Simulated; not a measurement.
# F on the 1x1 (100) surface of rock-salt TiC (cut with top plane C + Ti), one in a 2x1 cell, started at the site 'bridge C-Ti (span 2.2 Å)'

The numbers are results of PBE (plane waves to 420 eV, PAW), not measurements.

Slab: 17 atoms, 6.6 Å thick at the start under the adsorbate (thin: gaps and levels are the slab's own); k 5x10x1, smearing 0.1 eV, dipole-corrected; 8 atoms held, the rest relaxed; no symmetry held; no spin, no spin-orbit, no U, no dispersion correction. At the end it is bonded to Ti. In PBE it is, or lies within 0.03 eV of, the lowest of the starts that converged.

```yaml
adsorption energy against ½ F2(g): -2.68 eV
work_function_of_the_top_face: 7.16 eV
change_of_the_work_function: 2.71 eV
change_of_the_step_from_the_bottom_to_the_top_vacuum_level_against_the_clean_slab: 2.57 eV
energy_released_by_relaxation: 1.25 eV
height of the binding atom over the mean of the host atoms within 0.3 Å of the top one: 1.942 Å
nearest_host_atoms_of_the_binding_atom: Ti at 1.78 Å, C at 2.98 Å, C at 2.99 Å
largest_move_of_a_host_atom: 0.32 Å
note: the adsorbate left its starting site by 1.1 Å
cost: around 18 core-minutes (rough)
```

A negative adsorption energy means that the adsorbate is more stable on the surface than in its reference.
